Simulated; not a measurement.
Consider these faces of graphite, relaxed from ideal cuts in 1x1 cells: (0001), (10-10), (10-11), (11-20), (11-21).

Method: PBE with D3(BJ) dispersion (plane waves to 420 eV, PAW). The edges are bare, and no starting magnetic moments were set.

Q: Order them by surface energy (lowest first) at the level PBE with D3(BJ) dispersion.

A: (0001) (0.18 J/m²), (10-11) (2.65 J/m²), (11-21) (4.92 J/m²), (11-20) (4.99 J/m²), (10-10) (6.46 J/m²)

The low value of (10-11) comes from a reconstruction: neighbouring layers bonded to each other at the edge, which took it from 6.28 J/m² unrelaxed to 2.65 J/m². On (10-10) and (11-20), the symmetry of the starting cut kept the layers flat and the edges (zigzag and armchair) open, so their order against (10-11) compares open edges with a closed one. Open zigzag edges can also be magnetic, which was not tried here.
